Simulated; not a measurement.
Functionals compared on a constructed model of the (111) surface of fcc Pd, a pseudomorphic layer of Ni in the host's stacking (bottom of the slab: a bare face, its two planes held), in the program (plane waves, PAW). The structure was relaxed with PBE; the other rows are single points on it. Cutoff 420 eV.

Set-up: 7 atoms, 13.6 Å thick at the start; mesh 15x15x1; 0.1 eV smearing; dipole correction on; 2 atoms held, the rest relaxed; start symmetry kept, larger cells not searched; spin-polarised, ending with about 1.5 μB a cell; orders that need a larger cell were not tried, no spin-orbit, no U. It is one candidate, not shown to be the stable structure of the face. These notes are the PBE run's.

```json
[
 {"functional": "PBE", "work function of the top face (eV)": "4.81", "magnetic moment of the cell (μB)": "1.45", "rough cost of the single point": "–"},
 {"functional": "RPBE", "work function of the top face (eV)": "4.63", "magnetic moment of the cell (μB)": "1.49", "rough cost of the single point": "around 2.2 core-minutes (rough)"}
]
```

The program is a quantum-chemistry and plane-wave code.
